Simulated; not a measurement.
Cell and atoms of amorphous Si30N36C3: The frame is taken from the quench, at a set temperature of 300 K (mean kinetic temperature of the stretch 340 K), run with the CHGNet potential and a short-range wall. N atoms were pushed apart under 1.9 Å during the dynamics, to hinder bonds among them. The volume is set by the preparation, not predicted. It is a model cell: composition and starting density were chosen by hand, and all elements were melted together. Levels lie close to the Fermi energy in this frame, and no moments were tried. The stretch lasted under a few ps.

```
CELL_PARAMETERS angstrom
      9.16785     0.00000     0.00000
      0.00000     9.16785     0.00000
      0.00000     0.00000     9.16785
ATOMIC_POSITIONS crystal
  Si 0.91543 0.20993 0.94390
  Si 0.82285 0.72719 0.24759
  Si 0.24981 0.23435 0.61885
  Si 0.92502 0.21900 0.63148
  Si 0.79811 0.52158 0.51075
  Si 0.49876 0.84483 0.20100
  Si 0.94797 0.66402 0.71830
  Si 0.04516 0.68414 0.02651
  Si 0.37891 0.49399 0.55753
  Si 0.11238 0.95597 0.57710
  Si 0.54981 0.57831 0.32233
  Si 0.76349 0.27520 0.38592
  Si 0.64406 0.29909 0.09155
  Si 0.20577 0.29881 0.99750
  Si 0.95278 0.43795 0.18271
  Si 0.33399 0.53554 0.18154
  Si 0.71152 0.96910 0.53134
  Si 0.87423 0.96571 0.79089
  Si 0.41108 0.41245 0.85785
  Si 0.35163 0.11691 0.25680
  Si 0.66254 0.98265 0.03225
  Si 0.41149 0.83085 0.51322
  Si 0.27483 0.70662 0.78039
  Si 0.60289 0.78992 0.78340
  Si 0.07286 0.48074 0.40084
  Si 0.18624 0.80960 0.28336
  Si 0.17828 0.98537 0.99506
  Si 0.49849 0.22236 0.43228
  Si 0.90432 0.80639 0.45835
  Si 0.71440 0.41828 0.77329
  N  0.42231 0.80349 0.86459
  N  0.34516 0.13270 0.47695
  N  0.37275 0.90178 0.32843
  N  0.30858 0.45527 0.01299
  N  0.56539 0.88303 0.61509
  N  0.88471 0.32772 0.78764
  N  0.26372 0.84363 0.63465
  N  0.08798 0.13040 0.61399
  N  0.22833 0.15015 0.11211
  N  0.58948 0.39300 0.92447
  N  0.45953 0.42669 0.26959
  N  0.68434 0.86594 0.18588
  N  0.65305 0.11727 0.41802
  N  0.76682 0.61468 0.74511
  N  0.06449 0.90971 0.39630
  N  0.37304 0.55647 0.73797
  N  0.13257 0.83013 0.10518
  N  0.01529 0.05016 0.90478
  N  0.77123 0.35728 0.21797
  N  0.47882 0.97167 0.05962
  N  0.89474 0.61273 0.10955
  N  0.72467 0.60922 0.36395
  N  0.47025 0.66688 0.16650
  N  0.17964 0.60843 0.28262
  N  0.01080 0.32528 0.04775
  N  0.97459 0.84965 0.67198
  N  0.30194 0.26352 0.80469
  N  0.51211 0.37011 0.54775
  N  0.73934 0.14998 0.01914
  N  0.80435 0.08145 0.66057
  N  0.92304 0.32819 0.47418
  N  0.96688 0.61820 0.53416
  N  0.44332 0.64684 0.46540
  N  0.72829 0.88964 0.87937
  N  0.21618 0.40481 0.51707
  N  0.09341 0.63597 0.84752
  C  0.49141 0.27695 0.23515
  C  0.66440 0.38675 0.57353
  C  0.38108 0.92962 0.95393
```

Computed with PBE, scalar-relativistic without spin-orbit coupling (plane waves to 420 eV, PAW). Sampling: the zone centre alone; Fermi-Dirac width 0.02 eV; no spin polarisation. One k-point is coarse where levels lie close to the Fermi energy, as here: forces can move by some tenths of an eV/Å on a denser mesh.

Q: What static pressure (without the ions' kinetic part) does the frame have on this sampling and cutoff?

A: 2.83 GPa

Q: Which atoms bear the largest forces, and how large is the r.m.s. force component?

A: Si10 (3.71 eV/Å along [0.38, -0.92, -0.06]), C69 (2.96 eV/Å along [-0.79, -0.51, -0.33]), Si2 (2.69 eV/Å along [-0.74, 0.35, -0.58]), N62 (2.64 eV/Å along [0.09, -0.43, -0.90]), Si9 (2.60 eV/Å along [-0.34, 0.94, 0.05]), Si15 (2.58 eV/Å along [-0.99, -0.13, -0.07]), Si21 (2.55 eV/Å along [0.94, -0.32, 0.11]), N39 (2.50 eV/Å along [-0.02, -0.99, -0.11]). The r.m.s. component is 0.99 eV/Å.
